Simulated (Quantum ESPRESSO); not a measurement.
Worked example: self-consistent single point of Al₃Pd₂ (P-3m1, 5 atoms in the cell) in Quantum ESPRESSO

Computed with PBEsol, GBRV 1.5 ultrasoft (PBESOL) pseudopotentials (plane waves; Quantum ESPRESSO).

This input was run:

```fortran
&CONTROL
    calculation = 'scf'
    prefix = 'run'
    outdir = './work'
    pseudo_dir = './'
    tprnfor = .true.
    tstress = .true.
/
&SYSTEM
    ibrav = 4
    A = 4.2024620863
    C = 5.1604840000
    nat = 5
    ntyp = 2
    ecutwfc = 40
    ecutrho = 320
    occupations = 'smearing'
    smearing = 'gauss'
    degauss = 0.0073499
/
&ELECTRONS
    conv_thr = 1.0d-10
/
ATOMIC_SPECIES
Al    26.9815  al_pbesol_v1.uspp.F.UPF
Pd   106.4200  pd_pbesol_v1.4.uspp.F.UPF
ATOMIC_POSITIONS {alat}
Al    0.0000000000    0.0000000000    0.0000000000
Al    0.0000000000    0.5773502692    0.7919526406
Al    0.5000000000    0.2886751346    0.4360141784
Pd    0.0000000000    0.5773502692    0.1926311549
Pd    0.5000000000    0.2886751346    1.0353356641
K_POINTS {automatic}
10 10 8  0 0 0
```

Log, with long lists cut:

```
     G-vector sticks info
     --------------------
     sticks:   dense  smooth     PW     G-vecs:    dense   smooth      PW
     Sum        1393     685    211                51427    18159    3015

     bravais-lattice index     =            4
     lattice parameter (alat)  =       7.9415  a.u.
     unit-cell volume          =     532.6296 (a.u.)^3
     number of atoms/cell      =            5
     number of atomic types    =            2
     number of electrons       =        41.00
     number of Kohn-Sham states=           25
     kinetic-energy cutoff     =      40.0000  Ry
     charge density cutoff     =     320.0000  Ry
     scf convergence threshold =      1.0E-10
     mixing beta               =       0.7000
     number of iterations used =            8  plain     mixing
     Exchange-correlation= SLA  PW   PSX  PSC
                           (   1   4  10   8   0   0   0)

     crystal axes: (cart. coord. in units of alat)
               a(1) = (   1.000000   0.000000   0.000000 )
               a(2) = (  -0.500000   0.866025   0.000000 )
               a(3) = (   0.000000   0.000000   1.227967 )

     reciprocal axes: (cart. coord. in units 2 pi/alat)
               b(1) = (  1.000000  0.577350 -0.000000 )
               b(2) = (  0.000000  1.154701  0.000000 )
               b(3) = (  0.000000 -0.000000  0.814354 )

     ./al_pbesol_v1.uspp.F.UPF
     Pseudo is Ultrasoft + core correction, Zval =  3.0
     Using radial grid of  893 points,  3 beta functions with:
     Q(r) pseudized with  8 coefficients,  rinner =    0.900   0.900   0.900
                                                       0.900   0.900

     ./pd_pbesol_v1.4.uspp.F.UPF
     Pseudo is Ultrasoft + core correction, Zval = 16.0
     Using radial grid of  887 points,  6 beta functions with:
     Q(r) pseudized with  8 coefficients,  rinner =    1.130   1.130   1.130
                                                       1.130   1.130

     atomic species   valence    mass     pseudopotential
     Al                3.00    26.98150     Al( 1.00)
     Pd               16.00   106.42000     Pd( 1.00)

     12 Sym. Ops., with inversion, found

   Cartesian axes

     site n.     atom                  positions (alat units)
         1        Al     tau(   1) = (   0.0000000   0.0000000   0.0000000  )
         2        Al     tau(   2) = (   0.0000000   0.5773503   0.7919526  )
         3        Al     tau(   3) = (   0.5000000   0.2886751   0.4360142  )
         4        Pd     tau(   4) = (   0.0000000   0.5773503   0.1926312  )
         5        Pd     tau(   5) = (   0.5000000   0.2886751   1.0353357  )

     number of k points=    94  Gaussian smearing, width (Ry)=  0.0073
                       cart. coord. in units 2pi/alat
        k(    1) = (   0.0000000   0.0000000   0.0000000), wk =   0.0025000
        k(    2) = (   0.0000000   0.0000000   0.1017943), wk =   0.0050000
        k(    3) = (   0.0000000   0.0000000   0.2035886), wk =   0.0050000
   [... 91 lines left out ...]

     Dense  grid:    51427 G-vectors     FFT dimensions: (  45,  45,  60)

     Smooth grid:    18159 G-vectors     FFT dimensions: (  32,  32,  40)

     Initial potential from superposition of free atoms

     starting charge      39.9929, renormalised to      41.0000

     negative rho (up, down):  1.462E-01 0.000E+00

     Self-consistent Calculation

     iteration #  1     ecut=    40.00 Ry     beta= 0.70
     Davidson diagonalization with overlap
     ethr =  1.00E-02,  avg # of iterations =  2.9

     negative rho (up, down):  1.461E-01 0.000E+00

     total energy              =    -412.69580375 Ry
     estimated scf accuracy    <       7.52613105 Ry

     iteration #  2     ecut=    40.00 Ry     beta= 0.70
     Davidson diagonalization with overlap
     ethr =  1.00E-02,  avg # of iterations =  2.8

     negative rho (up, down):  1.511E-01 0.000E+00

     total energy              =    -415.89564887 Ry
     estimated scf accuracy    <      16.71529352 Ry

     iteration #  3     ecut=    40.00 Ry     beta= 0.70
     Davidson diagonalization with overlap
     ethr =  1.00E-02,  avg # of iterations =  2.0

     negative rho (up, down):  1.523E-01 0.000E+00

     total energy              =    -417.48705445 Ry
     estimated scf accuracy    <       1.04000776 Ry

   [... 7 blocks of this kind left out ...]

     iteration # 11     ecut=    40.00 Ry     beta= 0.70
     Davidson diagonalization with overlap
     ethr =  1.47E-11,  avg # of iterations =  2.4

     negative rho (up, down):  1.532E-01 0.000E+00

     total energy              =    -417.56063628 Ry
     estimated scf accuracy    <          1.1E-09 Ry

     iteration # 12     ecut=    40.00 Ry     beta= 0.70
     Davidson diagonalization with overlap
     ethr =  2.56E-12,  avg # of iterations =  2.0

     negative rho (up, down):  1.532E-01 0.000E+00

     End of self-consistent calculation

          k = 0.0000 0.0000 0.0000 (  2257 PWs)   bands (ev):

   -39.1124 -39.1041 -39.1041 -39.0679 -39.0532 -39.0532   1.9246   5.5653
     6.5203   6.6107   6.6107   7.2201   7.2201   8.2751   8.2751   9.1372
     9.1372   9.9631  10.0228  13.4874  13.4874  15.3728  15.6553  15.6553
    16.3407

          k = 0.0000 0.0000 0.1018 (  2245 PWs)   bands (ev):

   -39.1122 -39.1041 -39.1041 -39.0680 -39.0532 -39.0532   2.0137   5.3810
     6.5003   6.5877   6.5877   7.2077   7.2077   8.3204   8.3204   9.1386
     9.1386   9.2006  11.1586  13.5819  13.5819  15.2741  15.6678  15.6678
    16.3048

   [... 92 blocks of this kind left out ...]

     the Fermi energy is    12.0495 ev

!    total energy              =    -417.56063628 Ry
     estimated scf accuracy    <          6.9E-12 Ry
     smearing contrib. (-TS)   =      -0.00024635 Ry
     internal energy E=F+TS    =    -417.56038993 Ry

     The total energy is F=E-TS. E is the sum of the following terms:
     one-electron contribution =    -219.03002750 Ry
     hartree contribution      =     133.51215802 Ry
     xc contribution           =     -75.22934160 Ry
     ewald contribution        =    -256.81317885 Ry

     convergence has been achieved in  12 iterations

     negative rho (up, down):  1.532E-01 0.000E+00

     Forces acting on atoms (cartesian axes, Ry/au):

     atom    1 type  1   force =     0.00000000    0.00000000    0.00000000
     atom    2 type  1   force =     0.00000000    0.00000000    0.00079552
     atom    3 type  1   force =     0.00000000    0.00000000   -0.00079552
     atom    4 type  2   force =     0.00000000    0.00000000   -0.00155298
     atom    5 type  2   force =     0.00000000   -0.00000000    0.00155298

     Total force =     0.002468     Total SCF correction =     0.000009

     negative rho (up, down):  1.532E-01 0.000E+00
          total   stress  (Ry/bohr**3)                   (kbar)     P=       -0.15
   0.00000465   0.00000000   0.00000000            0.68        0.00        0.00
   0.00000000   0.00000465  -0.00000000            0.00        0.68       -0.00
   0.00000000  -0.00000000  -0.00001228            0.00       -0.00       -1.81

   JOB DONE.
```

The run converged in 12 iterations.

The starting cell comes from a database of computed structures (which also holds hypothetical and non-ambient phases and stackings), without a prior relaxation at this level. Its lattice was rescaled by a random factor within 2.5 % of one. Spin polarisation is off.

Cost on one core of a shared machine: roughly 50 s.
